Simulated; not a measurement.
Step 1 of the relaxation of Mo on the N site in Mo2N (I4_1/amd), charge 0: positions (Å) and forces (eV/Å). The numbers are results of PBE, PAW (plane waves to 420 eV), not measurements. 4×4×5 shifted k-points, no spin polarisation. The relaxation began from host sites. No random moves were made, so the site's symmetry is held.

```
48
Lattice="8.5078 0.0000 0.0000 0.0000 8.5078 0.0000 0.0000 0.0000 8.0264" Properties=species:S:1:pos:R:3:forces:R:3 pbc="T T T"
Mo     0.0000     0.0000     1.9194    0.0000    0.0000   -9.3766
Mo     0.0000     0.0000     6.1070    0.0000    0.0000    9.3766
Mo     0.0000     2.1270     0.0872    0.0000    0.6304    0.1457
Mo     0.0000     2.1270     3.9260    0.0000    7.7558   -0.4089
Mo     2.1270     0.0000     4.1004    7.7558    0.0000    0.4089
Mo     2.1270     0.0000     7.9392    0.6304    0.0000   -0.1457
Mo     2.1270     2.1270     2.0938    0.2466   -0.1043   -0.0897
Mo     2.1270     2.1270     5.9326   -0.1043    0.2466    0.0897
Mo     0.0000     0.0000     4.0132    0.0000    0.0000    0.0000
N      0.0000     2.1270     6.0198    0.0000    0.5473    0.3328
N      2.1270     0.0000     2.0066    0.5473    0.0000   -0.3328
N      2.1270     2.1270     0.0000   -0.0709   -0.0709    0.0000
Mo     0.0000     4.2539     1.9194    0.0000    0.0000   -0.2044
Mo     0.0000     4.2539     6.1070    0.0000    0.0000    0.2067
Mo     0.0000     6.3809     0.0872    0.0000   -0.6304    0.1457
Mo     0.0000     6.3809     3.9260    0.0000   -7.7558   -0.4089
Mo     2.1270     4.2539     4.1004    0.0039    0.0000   -0.0011
Mo     2.1270     4.2539     7.9392   -0.1867    0.0000   -0.2330
Mo     2.1270     6.3809     2.0938    0.2466    0.1043   -0.0897
Mo     2.1270     6.3809     5.9326   -0.1043   -0.2466    0.0897
N      0.0000     4.2539     4.0132    0.0000    0.0000    0.3388
N      0.0000     6.3809     6.0198    0.0000   -0.5473    0.3328
N      2.1270     4.2539     2.0066    0.0290    0.0000   -0.0947
N      2.1270     6.3809     0.0000   -0.0709    0.0709    0.0000
Mo     4.2539     0.0000     1.9194    0.0000    0.0000   -0.2067
Mo     4.2539     0.0000     6.1070    0.0000    0.0000    0.2044
Mo     4.2539     2.1270     0.0872    0.0000   -0.1867    0.2330
Mo     4.2539     2.1270     3.9260    0.0000    0.0039    0.0011
Mo     6.3809     0.0000     4.1004   -7.7558    0.0000    0.4089
Mo     6.3809     0.0000     7.9392   -0.6304    0.0000   -0.1457
Mo     6.3809     2.1270     2.0938   -0.2466   -0.1043   -0.0897
Mo     6.3809     2.1270     5.9326    0.1043    0.2466    0.0897
N      4.2539     0.0000     4.0132    0.0000    0.0000   -0.3388
N      4.2539     2.1270     6.0198    0.0000    0.0290    0.0947
N      6.3809     0.0000     2.0066   -0.5473    0.0000   -0.3328
N      6.3809     2.1270     0.0000    0.0709   -0.0709    0.0000
Mo     4.2539     4.2539     1.9194    0.0000    0.0000    0.0954
Mo     4.2539     4.2539     6.1070    0.0000    0.0000   -0.0954
Mo     4.2539     6.3809     0.0872    0.0000    0.1867    0.2330
Mo     4.2539     6.3809     3.9260    0.0000   -0.0039    0.0011
Mo     6.3809     4.2539     4.1004   -0.0039    0.0000   -0.0011
Mo     6.3809     4.2539     7.9392    0.1867    0.0000   -0.2330
Mo     6.3809     6.3809     2.0938   -0.2466    0.1043   -0.0897
Mo     6.3809     6.3809     5.9326    0.1043   -0.2466    0.0897
N      4.2539     4.2539     4.0132    0.0000    0.0000    0.0000
N      4.2539     6.3809     6.0198    0.0000   -0.0290    0.0947
N      6.3809     4.2539     2.0066   -0.0290    0.0000   -0.0947
N      6.3809     6.3809     0.0000    0.0709    0.0709    0.0000
```

The cell's energy here lies 5.86 eV above the relaxed end, reached after 7 steps.
